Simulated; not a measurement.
We look at the energy of one form of BN over another. The value is E(A) − E(B), in meV per atom.

A: BN (P6₃/mmc), 4 atoms in the cell; this is a structure built by hand that this text hasn't matched to a measured one, k-point mesh 18×18×6 on the run's own vectors.
```
CELL_PARAMETERS angstrom
      2.50563     0.00000     0.00000
     -1.25281     2.16994     0.00000
      0.00000     0.00000     6.65909
ATOMIC_POSITIONS crystal
  B  0.00000 0.00000 0.75000
  N  0.33333 0.66667 0.75000
  B  0.00000 0.00000 0.25000
  N  0.66667 0.33333 0.25000
```

B: BN (P6₃/mmc), 4 atoms in the cell, k-point mesh 18×18×6 on the run's own vectors.
```
CELL_PARAMETERS angstrom
      2.50645     0.00000     0.00000
     -1.25322     2.17065     0.00000
      0.00000     0.00000     6.61695
ATOMIC_POSITIONS crystal
  B  0.33333 0.66667 0.75000
  N  0.66667 0.33333 0.75000
  B  0.66667 0.33333 0.25000
  N  0.33333 0.66667 0.25000
```

Computed with an electronic-structure code (plane waves, PAW), the program's default PAW set, cutoff 420 eV, 500 eV for r2SCAN. The structures are at rest with PBE+D3(BJ); other levels are single points on them. HSE06 runs on coarser k-point meshes, mended by the PBE difference between the two meshes. Neutral cells; Fermi-Dirac smearing of at most 0.05 eV in the solids, energies taken to zero width. The lattices are those relaxed with PBE+D3(BJ), so at other levels the solids can be strained, which adds to the spread. A dispersion term (D3(BJ), or D4 for r2SCAN) was computed beside these levels and is taken off wherever the name lacks it. Nuclei at rest; no vibrational terms.

Task: Give the value at the level PBE+D3(BJ).

Result: 2 meV/atom for A less B, too close to call.

Task: How does the value move with the functional?

Result: 
```tsv
Level	value (meV/atom)	less PBE+D3(BJ)
PBE	1	-1
r2SCAN	2	0
r2SCAN+D4	2	0
HSE06	2	0
```

The levels span only 1 meV/atom, too little to tell them apart.

The program is a code for electronic structure.
